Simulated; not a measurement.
# Short convergence ladders for Fe₃Pt (P4mm, 4 atoms in the cell)

```yaml
crystal:
  lattice:
    - [3.73210, 0.00000, 0.00000]
    - [0.00000, 3.73210, 0.00000]
    - [0.00000, 0.00000, 3.73210]
  atoms:
    - { symbol: Fe, position: [0.01340, 0.50000, 0.50000], spin: 4.0 }
    - { symbol: Fe, position: [0.50000, 0.00000, 0.50000], spin: 4.0 }
    - { symbol: Fe, position: [0.50000, 0.50000, 0.00000], spin: 4.0 }
    - { symbol: Pt, position: [0.00000, 0.00000, 0.00000], spin: 1.0 }
```
(The spins are starting values, not results.)

Base method: LDA (PW92), default PAW files made with PBE (plane waves).

Base settings: basis.ecutwfc = 30.9 Ry; kpoints.mp_grid.grid = 5 5 5; hamiltonian.xc = lda; hamiltonian.pseudopotentials = {kind: paw} (the program's default PAW files); magnetization.spin_polarized = true; scf.occupations.method = fermi_dirac; scf.occupations.width = 0.0073 Ry.

The count of work is k-points × plane waves × bands × iterations; it is no time. Core times come from one kind of shared machine, to one figure; runs under 30 s give none.

**The cutoff for other potential files**

Level: DFT, LDA (PW92), plane waves, harder PAW files (source: dft) made with PBE.

In this ladder: hamiltonian.pseudopotentials = {kind: paw, source: dft}.

The second cell is the first with its lattice scaled by 0.98.

The mesh stays at the base's, so the ladder's end is converged at best in this setting alone.

The first pressure column holds the program's estimate of the finite-basis (Pulay) stress, which hides part of the cutoff error; the other is without it.

Only quantities that move along the ladder and can be compared are tabulated.

| basis.ecutwfc | free energy less the last step's (meV/atom) | energy of the compressed cell less the first (meV/atom) | pressure (GPa) | pressure without the Pulay estimate (GPa) | largest difference of a force vector from the last step's (eV/Å) | count of work / last | core time / last (rough) |
|---|---|---|---|---|---|---|---|
| 27.9 Ry | 5099.42 | -36.57 | -21.36 | -278.45 | 0.480 | 0.11 | – |
| 34.2 Ry | 1223.91 | -73.95 | -18.17 | -94.18 | 0.081 | 0.15 | – |
| 43.4 Ry | 147.84 | -54.98 | -15.46 | -28.59 | 0.014 | 0.19 | – |
| 52.6 Ry | 12.74 | -55.42 | -15.21 | -16.70 | 0.000 | 0.26 | – |
| 62.1 Ry | 1.87 | -55.13 | -15.18 | -15.28 | 0.000 | 0.36 | 0.4 |
| 74.6 Ry | 1.18 | -55.13 | -15.19 | -15.20 | 0.000 | 0.42 | 0.5 |
| 93 Ry | 1.00 | -55.14 | -15.19 | -15.19 | 0.000 | 0.60 | 0.7 |
| 124.2 Ry | 0.00 | -55.14 | -15.19 | -15.20 | 0.000 | 1.0 | 1 |

Coarsest basis.ecutwfc that holds the pressure within 0.1 GPa of the last step, with all finer ones: 52.6 Ry, at 0.26 of the last step's count of work; the step before is off by 0.27 GPa.

Coarsest basis.ecutwfc that holds the pressure without the Pulay estimate within 0.1 GPa of the last step, with all finer ones: 62.1 Ry, at 0.36 of the last step's count of work and about 0.4 of the last step's time; the step before is off by 1.5 GPa.

Coarsest basis.ecutwfc that holds the forces within 0.01 eV/Å of the last step, with all finer ones: 52.6 Ry, at 0.26 of the last step's count of work; the step before is off by 0.014 eV/Å.

The energy difference between the two cells stays within 1 meV/atom of the last step's from 43.4 Ry on, the total only from 93 Ry on: much of the error is common to both cells and cancels.

At the lowest cutoff the pressure without the Pulay estimate lies 263 GPa under the last step's, the usual sign of Pulay stress in an incomplete plane-wave basis.

**The density cutoff**

The second cell is the first with its lattice scaled by 0.98.

The mesh stays at the base's, so the ladder's end is converged at best in this setting alone.

Only quantities that move along the ladder and can be compared are tabulated.

| basis.ecutrho_ratio | energy of the compressed cell less the first (meV/atom) | pressure (GPa) |
|---|---|---|
| 2 | -55.59 | -15.10 |
| 3 | -55.19 | -15.20 |
| 4 | -55.19 | -15.20 |
| 5 | -55.19 | -15.20 |
| 6 | -55.19 | -15.20 |
| 8 | -55.19 | -15.20 |
| 10 | -55.19 | -15.20 |
| 12 | -55.19 | -15.20 |
| 16 | -55.19 | -15.20 |

Coarsest basis.ecutrho_ratio that holds the pressure within 0.05 GPa of the last step, with all finer ones: 3; the step before is off by 0.10 GPa.

Coarsest basis.ecutrho_ratio that holds the energy of the compressed cell less the first within 0.2 meV/atom of the last step, with all finer ones: 3; the step before is off by 0.40 meV/atom.

**The relaxed cell against the cutoff**

On Fe3Pt (Pm-3m, 4 atoms in the cell): atoms on their sites.

In this ladder: relax = cell and atoms.

The mesh stays at the base's, so the ladder's end is converged at best in this setting alone.

Only quantities that move along the ladder and can be compared are tabulated.

The magnetic state is not the same in all runs (site moments differ, or a search went on to a lower state), so steps between rows are not convergence errors alone.

```tsv
basis.ecutwfc	relaxed volume (Å³/atom)	relaxation steps	core time / last (rough)
18.4 Ry	13.083	7	–
26.1 Ry	10.924	11	0.4
30.9 Ry	10.926	10	0.5
37.1 Ry	10.925	8	0.5
46.3 Ry	10.925	8	0.7
61.7 Ry	10.924	8	1
```

Coarsest basis.ecutwfc that holds the relaxed volume within 0.022 Å³/atom of the last step, with all finer ones: 26.1 Ry, at about 0.4 of the last step's time; the step before is off by 2.2 Å³/atom.

At the lowest cutoff the cell relaxes to a volume 20 % larger than at the highest. The program relaxes on a stress corrected for the finite basis.

On the base run: the starting cell comes from a database of computed structures (which also holds hypothetical and non-ambient phases and stackings), without a prior relaxation at this level. Its lattice was rescaled by up to half a per cent. One atom was moved a little off its site on purpose. The magnetic order is the one reached from the typed start; others were not searched systematically. Without a gap this mesh is coarse (it stands for a supercell whose shortest vector is 19 Å).

Left out of this page: 2 runs of the series failed or unconverged.

Keys are those of the program.
